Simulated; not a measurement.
Take BeS in the zinc blende structure (space group F-43m, No. 216; a = 4.8380 Å) as the base.

Structures relaxed with PBEsol (PAW; 420 eV plane waves; spin-orbit coupling left out).

Base:

Simulated powder pattern, Cu Kα, λ = 1.54184 Å (kinematic, ideal powder, no thermal factors, no anomalous dispersion; the 10 strongest lines at most, above 2 %, up to 2θ = 90°):

| 2θ (°) | I/Imax (%) | hkl |
|---|---|---|
| 32.04 | 100 | (111) |
| 37.17 | 30 | (200) |
| 53.58 | 40 | (220) |
| 63.81 | 34 | (311) |
| 67.01 | 6.1 | (222) |
| 79.19 | 6.4 | (400) |
| 87.99 | 15 | (331) |

The change: P takes the place of S on all its sites; the structure is relaxed again.

**Question.** How do the reflections move or split?

**Answer.** 
Simulated powder pattern, Cu Kα, λ = 1.54184 Å (kinematic, ideal powder, no thermal factors, no anomalous dispersion; the 10 strongest lines at most, above 2 %, up to 2θ = 90°):

```csv
2θ (°),d (Å),I/Imax (%),hkl
31.53,2.838,100,(111)
36.57,2.457,30,(200)
52.67,1.738,42,(220)
62.69,1.482,36,(311)
65.82,1.419,6.4,(222)
77.72,1.229,6.9,(400)
86.27,1.128,16,(331)
89.09,1.099,9.0,(420)
```

The indices refer to each structure's own conventional cell; one index is shown for lines that coincide.

No phonon test of stability was made. As relaxed here, BeP is a hypothetical phase, not in the database extracts checked. The final runs are not spin-polarised. An odd electron count without spin: BeP.
